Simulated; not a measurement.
By hand: energy of configuration A over configuration B

Subject: the energy of configuration A over configuration B. The value is E(A) − E(B).

A: a slab of Al2O3 (corundum, R-3c) cut along (0001), 100 atoms, hexagonal cell of 9.56 Å (79.1 Å²), symmetry P1 within 0.02 Å, 10.3 Å thick under 16 Å of vacuum, in-plane vectors held at the crystal's; planes from bottom to top: H7 | H5O12 | Al8 | O12 | Al4 × 2 | O12 | Al8 | H5O12 | H6 | B | HCl3, its two faces unlike (dipole correction applied); added, foreign or displaced atoms, above the top plane and below the bottom plane and within the planes: 16 times H bound to 1 O at 0.97 Å; six times H bound to 1 O at 0.98 Å; H bound to 1 O at 0.96 Å; BCl2 bound through B to 1 O at 1.32 Å; HCl with no bond to the solid, its shortest Cl···Al distance 4.13 Å (O and H of the surface lie nearer); spin state with PBE: run without spin.

B: a slab of Al2O3 (corundum, R-3c) cut along (0001), 100 atoms, hexagonal cell of 9.56 Å (79.1 Å²), symmetry P1 within 0.02 Å, 10.5 Å thick under 17 Å of vacuum, in-plane vectors held at the crystal's; planes from bottom to top: H7 | H5O12 | Al8 | O12 | Al4 × 2 | O12 | Al8 | H5O12 | H7 | BCl3, its two faces unlike (dipole correction applied); added, foreign or displaced atoms, above the top plane and below the bottom plane and within the planes: 14 times H bound to 1 O at 0.97 Å; seven times H bound to 1 O at 0.98 Å; three times H bound to 1 O at 0.96 Å; BCl3 with no bond to the solid, its shortest Cl···Al distance 4.06 Å (O and H of the surface lie nearer); spin state with PBE: run without spin.

Setting: static, neutral cells (PAW) whose structures rest at the PBE+D3(BJ) level. The program runs with its default PAW set. Other levels take these structures. The lattices are those relaxed with PBE+D3(BJ), so at other levels the solids can be strained. Larger cells are relaxed from a start prepared with the learned potential CHGNet, on a coarser mesh till forces fall under 0.03 eV/Å, which some starts already meet. A dispersion term (D3(BJ), or D4 for r2SCAN) was computed beside these levels and is taken off wherever the name lacks it. Space groups of crystals are read within 0.01 Å.

Total energies of the cells in eV, at zero smearing width. They compare only within one column; the weights balance every element.

| cell | atoms | weight | PBE |
|---|---|---|---|
| A: Al2O3(0001) slab with BCl2 + 23 H + HCl | 100 | +1 | -44008.12987 |
| B: Al2O3(0001) slab with BCl3 + 24 H | 100 | −1 | -44007.86221 |

PBE: (-44008.12987) − (-44007.86221) = -0.268 eV.
